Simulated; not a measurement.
A 95-atom cell of Zr on the Al site + N vacancy in wurtzite AlN, charge +2, off equilibrium (a step of a relaxation). These are PBE, PAW (plane waves to 420 eV) values and carry that method's errors. 2×2×2 shifted k-points, no spin polarisation. The relaxation began from the geometry relaxed at the charge before, with small random moves.

```
95
Lattice="9.391 0.000 0.000 0.000 10.844 0.000 0.000 0.000 10.036" Properties=species:S:1:pos:R:3 pbc="T T T"
Zr    -0.017     1.987     4.804
Al    -0.032     3.604     2.515
Al     1.633     0.895     2.465
Al     1.439     4.481     5.022
N     -0.008     1.714     1.878
N      1.704     0.813     4.386
N      1.574     4.519     1.824
Al    -0.007     1.820     9.999
Al     0.012     3.619     7.451
Al     1.536     0.925     7.509
Al     1.558     4.517     9.993
N      0.017     1.803     7.034
N     -0.008     3.620     9.408
N      1.576     0.899     9.436
N      1.639     4.550     6.971
Al    -0.005     7.209     5.005
Al    -0.001     9.025     2.503
Al     1.556     6.312     2.502
Al     1.575     9.883     5.024
N     -0.002     7.228     1.908
N     -0.008     9.032     4.421
N      1.563     6.328     4.440
N      1.573     9.915     1.898
Al    -0.007     7.239    10.041
Al    -0.005     9.040     7.518
Al     1.571     6.348     7.537
Al     1.569     9.934    10.026
N     -0.002     7.241     6.929
N      0.000     9.041     9.424
N      1.562     6.348     9.445
N      1.570     9.933     6.923
Al     3.153     1.825     5.045
Al     3.070     3.631     2.512
Al     4.697     0.909     2.505
Al     4.698     4.523     5.024
N      3.144     1.814     1.893
N      3.119     3.641     4.457
N      4.694     0.898     4.416
N      4.694     4.513     1.926
Al     3.137     1.813    10.017
Al     3.130     3.627     7.531
Al     4.694     0.903     7.515
Al     4.691     4.518    10.048
N      3.150     1.840     6.938
N      3.134     3.609     9.437
N      4.697     0.897     9.429
N      4.689     4.523     6.938
Al     3.126     7.202     5.018
Al     3.135     9.020     2.505
Al     4.688     6.306     2.510
Al     4.690     9.924     5.006
N      3.130     7.226     1.913
N      3.132     9.006     4.417
N      4.695     6.320     4.419
N      4.688     9.933     1.914
Al     3.130     7.223    10.037
Al     3.135     9.042     7.516
Al     4.694     6.321     7.533
Al     4.691     9.938    10.028
N      3.133     7.244     6.930
N      3.128     9.035     9.431
N      4.692     6.318     9.443
N      4.695     9.944     6.917
Al     6.249     1.830     4.987
Al     6.266     3.593     2.497
Al     7.758     0.908     2.445
Al     7.882     4.465     5.054
N      6.242     1.808     1.892
N      6.281     3.612     4.445
N      7.670     0.805     4.374
N      7.799     4.511     1.839
Al     6.252     1.816    10.024
Al     6.244     3.627     7.529
Al     7.823     0.940     7.517
Al     7.829     4.519     9.991
N      6.219     1.821     6.927
N      6.245     3.612     9.446
N      7.813     0.898     9.443
N      7.743     4.576     6.975
Al     6.259     7.195     5.019
Al     6.251     9.016     2.508
Al     7.824     6.306     2.508
Al     7.795     9.932     4.979
N      6.252     7.222     1.920
N      6.247     9.004     4.424
N      7.849     6.293     4.448
N      7.818     9.911     1.891
Al     6.259     7.226    10.036
Al     6.250     9.044     7.518
Al     7.817     6.349     7.540
Al     7.823     9.933    10.027
N      6.247     7.238     6.925
N      6.252     9.030     9.437
N      7.821     6.356     9.443
N      7.816     9.940     6.928
```

Q: Which atoms (counted from 1) feel the largest forces, and how much energy is released by the end of this relaxation?

A: 
| atom | Fx | Fy | Fz | size (eV/Å) |
|---|---|---|---|---|
| Zr1 | 0.40 | -4.17 | 1.78 | 4.55 |
| Al4 | 2.73 | 2.34 | 0.34 | 3.61 |
| Al2 | 0.31 | 1.29 | -3.22 | 3.48 |
| Al67 | -2.02 | 2.54 | 0.15 | 3.25 |
| N12 | -0.75 | 0.96 | -3.00 | 3.23 |
| N70 | 2.18 | 2.22 | -0.38 | 3.13 |
Relaxation lowers the energy by 3.12 eV.
